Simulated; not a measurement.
Consider this model of amorphous Si16O35 on silicon (001). The frame is taken from a snapshot of dynamics held at 1300 K (mean kinetic temperature of the stretch 1356 K), run with the CHGNet potential and a short-range wall. O atoms were pushed apart under 1.9 Å during the dynamics, to hinder bonds among them. The film was packed at a set density and make-up, and crystal atoms are held in the hot stages. The stretch lasted under a few ps.

```
O35Si48
1.0
    7.73575     0.00000     0.00000
    0.00000     7.73575     0.00000
    0.00000     0.00000    24.65915
Si O
48 35
Direct
  0.18954   0.17414   0.98320
  0.42633   0.67053   0.93316
  0.76990   0.23817   0.01918
  0.76541   0.66146   0.97593
  0.23891   0.91344   0.07071
  0.23514   0.51848   0.05900
  0.73471   0.96918   0.06469
  0.74845   0.48683   0.06003
  0.00000   0.00000   0.12308
  0.00000   0.50000   0.12308
  0.50000   0.00000   0.12308
  0.50000   0.50000   0.12308
  0.00000   0.25000   0.17853
  0.00000   0.75000   0.17853
  0.50000   0.25000   0.17853
  0.50000   0.75000   0.17853
  0.25000   0.25000   0.23399
  0.25000   0.75000   0.23399
  0.75000   0.25000   0.23399
  0.75000   0.75000   0.23399
  0.25000   0.00000   0.28945
  0.25000   0.50000   0.28945
  0.75000   0.00000   0.28945
  0.75000   0.50000   0.28945
  0.00183   0.92516   0.35059
  0.00884   0.46532   0.34277
  0.48985   0.91962   0.36188
  0.48645   0.43188   0.35243
  0.97181   0.18669   0.38876
  0.88412   0.68816   0.40042
  0.54128   0.18345   0.40063
  0.57567   0.67561   0.40789
  0.04885   0.65416   0.90037
  0.72001   0.16881   0.52170
  0.08853   0.29367   0.54765
  0.76024   0.28151   0.79325
  0.16210   0.07276   0.63527
  0.56280   0.90277   0.79989
  0.47177   0.81841   0.67980
  0.46834   0.48897   0.76617
  0.33726   0.56772   0.51505
  0.78912   0.86522   0.59924
  0.15279   0.95680   0.82054
  0.47868   0.28896   0.94044
  0.99349   0.26439   0.88952
  0.96488   0.63701   0.52503
  0.11838   0.20580   0.74422
  0.48049   0.38419   0.59874
  0.67974   0.26815   0.95907
  0.19227   0.69889   0.95307
  0.31184   0.17462   0.92523
  0.45551   0.57476   0.56678
  0.47836   0.61142   0.71351
  0.83441   0.67199   0.91396
  0.50446   0.93239   0.73605
  0.79254   0.73620   0.54373
  0.94245   0.31115   0.76423
  0.11804   0.45673   0.89274
  0.23547   0.15598   0.58047
  0.06634   0.11040   0.85566
  0.96146   0.58496   0.45300
  0.10991   0.22451   0.67871
  0.07763   0.96674   0.75406
  0.31065   0.92255   0.64947
  0.08675   0.77126   0.84714
  0.98456   0.97258   0.62382
  0.99775   0.46713   0.57884
  0.19940   0.97734   0.00844
  0.22921   0.30630   0.03344
  0.63099   0.36512   0.75105
  0.63266   0.12581   0.45992
  0.63551   0.82796   0.64437
  0.17716   0.72598   0.52408
  0.62856   0.32734   0.55368
  0.99780   0.25109   0.95806
  0.35923   0.94249   0.83206
  0.69378   0.08093   0.80018
  0.82852   0.33145   0.85806
  0.42126   0.62554   0.45562
  0.57100   0.76077   0.96348
  0.92219   0.20415   0.51810
  0.25346   0.37210   0.50853
  0.68375   0.02312   0.56264
```

Level of theory: PBE, scalar-relativistic without spin-orbit coupling (plane waves to 420 eV, PAW). Sampling: a 2×2×1 Γ-centred mesh; Fermi-Dirac width 0.1 eV; no spin polarisation.

What static pressure (without the ions' kinetic part) does the frame have on this sampling and cutoff?

-1.21 GPa

Give the DFT forces beside those of the CHGNet potential, and the mean absolute difference of the components.


```csv
atom,Fx,Fy,Fz,Fx CHGNet,Fy CHGNet,Fz CHGNet
Si1,-0.65,-0.05,0.34,-0.47,-0.05,0.75
Si2,-5.95,-2.85,-3.58,-5.12,-2.00,-2.12
Si3,0.35,-2.04,0.42,0.58,-1.19,0.29
Si4,-1.19,1.78,2.00,-0.16,0.62,1.25
Si5,0.34,-0.89,1.37,0.13,0.03,0.71
Si6,0.73,0.26,1.79,0.31,-1.02,0.52
Si7,1.66,-0.24,-0.37,0.70,0.48,0.15
Si8,0.61,1.27,1.30,0.06,1.03,1.21
Si9,-0.83,-0.35,-0.28,-0.49,-0.26,-0.18
Si10,-0.02,0.28,-0.78,-0.24,0.13,-0.39
Si11,-0.73,-0.26,-0.57,-0.23,-0.22,-0.18
Si12,-0.90,0.13,-1.10,-0.16,0.01,-0.70
Si13,-0.06,-0.28,-0.21,0.05,-0.01,-0.05
Si14,-0.17,-0.06,0.07,-0.09,0.00,0.08
Si15,0.12,-0.23,-0.23,-0.05,0.09,-0.06
Si16,0.19,-0.04,-0.07,0.10,0.02,0.00
Si17,-0.07,0.42,0.22,0.02,0.04,0.03
Si18,0.25,0.11,-0.07,0.09,0.11,0.07
Si19,-0.04,0.23,0.06,0.02,-0.01,-0.02
Si20,-0.12,-0.11,0.09,-0.10,0.02,0.04
Si21,0.18,-1.64,1.49,0.18,-1.10,1.03
Si22,0.46,-0.34,0.33,0.44,-0.40,0.18
Si23,-0.21,-0.76,1.56,-0.34,-0.77,1.05
Si24,-0.41,-0.84,0.40,-0.26,-0.68,0.33
Si25,-0.01,0.54,-1.37,-0.11,0.45,-0.97
Si26,-1.29,-0.40,0.00,-1.10,-0.30,0.03
Si27,-0.22,1.73,-2.42,-0.01,1.09,-2.21
Si28,1.27,1.75,-1.05,0.92,1.19,-0.73
Si29,-0.84,1.54,-0.15,-0.04,1.04,-0.06
Si30,0.42,-0.81,-1.28,0.24,-0.62,-0.32
Si31,1.47,-1.23,0.27,0.26,-0.85,0.67
Si32,-1.74,-1.45,-0.13,-1.02,-0.70,-0.30
Si33,2.30,-0.11,0.32,1.16,0.07,1.06
Si34,-2.01,1.53,-1.70,-1.75,1.21,-1.79
Si35,1.71,0.75,0.04,1.28,0.96,-0.15
Si36,1.49,-2.94,1.97,0.89,-2.56,2.19
Si37,0.96,-2.38,1.84,0.22,-2.02,1.33
Si38,-1.20,1.13,0.00,-0.77,1.67,-0.14
Si39,-2.61,-0.11,5.04,-2.25,-0.05,4.04
Si40,-1.55,0.65,0.55,-0.72,0.38,0.39
Si41,-2.21,2.70,-2.63,-2.21,2.01,-2.67
Si42,-0.79,4.40,-0.46,-0.15,3.44,-0.74
Si43,0.26,-2.23,-1.78,-0.18,-2.00,-1.45
Si44,0.65,3.46,-0.44,0.29,2.33,-0.67
Si45,1.49,4.39,0.25,1.27,3.25,1.15
Si46,4.62,-1.88,-1.13,3.40,-1.42,-1.22
Si47,-0.51,-0.93,1.17,-0.69,-1.09,0.65
Si48,1.09,-0.25,0.86,0.97,-0.11,-0.32
O49,-0.64,-1.24,-0.61,-0.39,-1.19,-0.55
O50,0.41,0.17,-1.38,0.91,0.38,-1.39
O51,-0.52,-1.37,1.57,-0.36,-1.21,1.02
O52,0.18,0.82,1.32,0.32,0.68,1.59
O53,-1.13,2.76,-3.34,-0.78,2.39,-2.49
O54,1.92,-0.20,0.06,1.87,-0.14,-0.55
O55,-0.39,-0.57,-1.52,-0.30,-0.69,-1.16
O56,1.14,0.07,1.60,0.85,0.07,1.41
O57,1.58,-0.36,-1.00,1.73,-0.50,-1.19
O58,-1.62,-2.10,-1.23,-1.06,-1.69,-1.18
O59,-2.30,1.89,-1.85,-1.53,1.82,-1.51
O60,0.30,-0.81,0.28,0.64,-1.08,-0.28
O61,-0.23,0.39,4.70,-0.24,0.62,3.48
O62,0.78,-0.48,-1.37,0.67,-0.22,-0.61
O63,1.38,2.45,2.34,1.31,2.15,2.44
O64,0.26,-0.52,0.47,0.08,-0.35,0.51
O65,-0.84,0.10,0.18,-0.46,0.40,-0.14
O66,-4.64,-3.07,-1.58,-3.59,-2.61,-1.24
O67,0.31,0.62,-2.92,0.44,0.16,-2.23
O68,-0.12,1.83,-1.33,-0.16,1.10,-0.80
O69,0.22,0.48,-0.48,0.12,0.47,-0.33
O70,-0.30,0.60,0.06,-0.64,0.62,-0.09
O71,0.00,1.02,1.45,0.60,1.15,1.13
O72,4.51,-0.57,-2.92,3.63,-0.55,-2.39
O73,-2.00,-2.12,0.19,-1.29,-1.95,0.24
O74,0.23,0.30,-1.01,-0.05,0.57,-0.43
O75,0.47,-2.23,0.47,0.32,-1.50,0.01
O76,1.57,0.55,-0.68,1.21,0.52,-0.69
O77,-0.18,-0.32,1.12,-0.21,-0.17,0.86
O78,-2.89,0.48,-0.96,-2.59,0.48,-1.23
O79,0.98,0.18,0.95,0.64,-0.12,1.18
O80,3.32,1.82,3.16,2.01,1.77,2.19
O81,2.68,-0.01,-0.57,2.25,0.10,-0.43
O82,-1.40,0.03,0.03,-1.24,0.04,0.20
O83,0.70,-4.00,2.87,0.42,-3.79,2.86
```
(forces in eV/Å)
Mean absolute difference 0.351 eV/Å against an r.m.s. DFT component of 1.55 eV/Å.
